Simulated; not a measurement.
## A computed series for SrO: thickness series

The reference is SrO in the rock salt structure (space group Fm-3m, No. 225; a = 5.195 Å). Axes: x, y, z lie along the cube axes.

Free-standing slabs (2 atom(s) a layer) normal to the z axis with 15 Å of vacuum; in-plane cell held at bulk.

Computed with PBE, scalar-relativistic without spin-orbit coupling, earlier PAW set.

Notes on the quantities. excess energy per area of both faces: slab less bulk energy over the cell's area: twice a surface energy; layer's space group: with vacuum.

```json
[
 {"variant": "base", "band gap": "3.33 eV", "excess energy per area of both faces": "–", "layer's space group": "–"},
 {"variant": "1 layer", "band gap": "1.74 eV", "excess energy per area of both faces": "–", "layer's space group": "P4/mmm (No. 123)"},
 {"variant": "2 layers", "band gap": "2.14 eV", "excess energy per area of both faces": "0.95 J/m²", "layer's space group": "P4/nmm (No. 129)"},
 {"variant": "3 layers", "band gap": "…", "excess energy per area of both faces": "…", "layer's space group": "P4/mmm (No. 123)"},
 {"variant": "4 layers", "band gap": "2.42 eV", "excess energy per area of both faces": "1.01 J/m²", "layer's space group": "P4/nmm (No. 129)"},
 {"variant": "5 layers", "band gap": "2.47 eV", "excess energy per area of both faces": "1.02 J/m²", "layer's space group": "P4/mmm (No. 123)"},
 {"variant": "6 layers", "band gap": "2.48 eV", "excess energy per area of both faces": "1.01 J/m²", "layer's space group": "P4/nmm (No. 129)"},
 {"variant": "7 layers", "band gap": "2.50 eV", "excess energy per area of both faces": "1.01 J/m²", "layer's space group": "P4/mmm (No. 123)"}
]
```

**Question.** Some entries are withheld; estimate them.

**Answer.** 
- 3 layers, band gap: 2.36 eV
- 3 layers, excess energy per area of both faces: 1.03 J/m²

Slab and bulk use different k-meshes, which limits the precision of the excess energy. Stability against distortions was not tested.
